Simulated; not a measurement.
Start of a relaxation of (InSb)13/(CdTe)3 zinc blende (110) superlattice on InSb (the substrate's cell is 0.3 % off cubic on its mesh, so the two in-plane strains differ):

```
CELL_PARAMETERS angstrom
      4.69647     0.00000     0.00000
      0.00000     6.62475     0.00000
      0.00000     0.00000    37.55370
ATOMIC_POSITIONS crystal
  In 0.00000 0.00000 0.00000
  Sb 0.50000 0.25000 0.00000
  In 0.50000 0.50000 0.06253
  Sb 0.00000 0.75000 0.06253
  In 0.00000 0.00000 0.12506
  Sb 0.50000 0.25000 0.12506
  In 0.50000 0.50000 0.18759
  Sb 0.00000 0.75000 0.18759
  In 0.00000 0.00000 0.25012
  Sb 0.50000 0.25000 0.25012
  In 0.50000 0.50000 0.31265
  Sb 0.00000 0.75000 0.31265
  In 0.00000 0.00000 0.37518
  Sb 0.50000 0.25000 0.37518
  In 0.50000 0.50000 0.43771
  Sb 0.00000 0.75000 0.43771
  In 0.00000 0.00000 0.50024
  Sb 0.50000 0.25000 0.50024
  In 0.50000 0.50000 0.56277
  Sb 0.00000 0.75000 0.56277
  In 0.00000 0.00000 0.62530
  Sb 0.50000 0.25000 0.62530
  In 0.50000 0.50000 0.68783
  Sb 0.00000 0.75000 0.68783
  In 0.00000 0.00000 0.75036
  Sb 0.50000 0.25000 0.75036
  Cd 0.50000 0.50000 0.81281
  Te 0.00000 0.75000 0.81281
  Cd 0.00000 0.00000 0.87518
  Te 0.50000 0.25000 0.87518
  Cd 0.50000 0.50000 0.93755
  Te 0.00000 0.75000 0.93755
```

These are PBE (plane waves to 420 eV, PAW) values and carry that method's errors. Scalar-relativistic, without spin–orbit coupling. Its k-point mesh 7×5×1, Fermi–Dirac width 0.01 eV.

Held fixed: cell quantities a, b, angles; free forces relaxed under 0.02 eV/Å.

### Question
What does it relax into, and how much energy is released?

### Answer
The energy falls by 0.067 eV, and the end has space group Pmm2, which the start had and the run cannot lower.

```
CELL_PARAMETERS angstrom
      4.69647     0.00000     0.00000
      0.00000     6.62475     0.00000
      0.00000     0.00000    37.55814
ATOMIC_POSITIONS crystal
  In 0.00000 0.00753 0.00212
  Sb 0.50000 0.25293 0.99920
  In 0.50000 0.49193 0.06246
  Sb 0.00000 0.74264 0.06255
  In 0.00000 0.99480 0.12489
  Sb 0.50000 0.24501 0.12527
  In 0.50000 0.49498 0.18770
  Sb 0.00000 0.74516 0.18751
  In 0.00000 0.99498 0.25004
  Sb 0.50000 0.24520 0.25019
  In 0.50000 0.49513 0.31267
  Sb 0.00000 0.74536 0.31263
  In 0.00000 0.99509 0.37518
  Sb 0.50000 0.24532 0.37518
  In 0.50000 0.49513 0.43769
  Sb 0.00000 0.74536 0.43773
  In 0.00000 0.99498 0.50032
  Sb 0.50000 0.24520 0.50017
  In 0.50000 0.49498 0.56267
  Sb 0.00000 0.74516 0.56285
  In 0.00000 0.99480 0.62547
  Sb 0.50000 0.24501 0.62509
  In 0.50000 0.49193 0.68790
  Sb 0.00000 0.74264 0.68781
  In 0.00000 0.00753 0.74824
  Sb 0.50000 0.25293 0.75116
  Cd 0.50000 0.51004 0.81114
  Te 0.00000 0.76577 0.81318
  Cd 0.00000 0.02454 0.87518
  Te 0.50000 0.27211 0.87518
  Cd 0.50000 0.51004 0.93922
  Te 0.00000 0.76577 0.93718
```
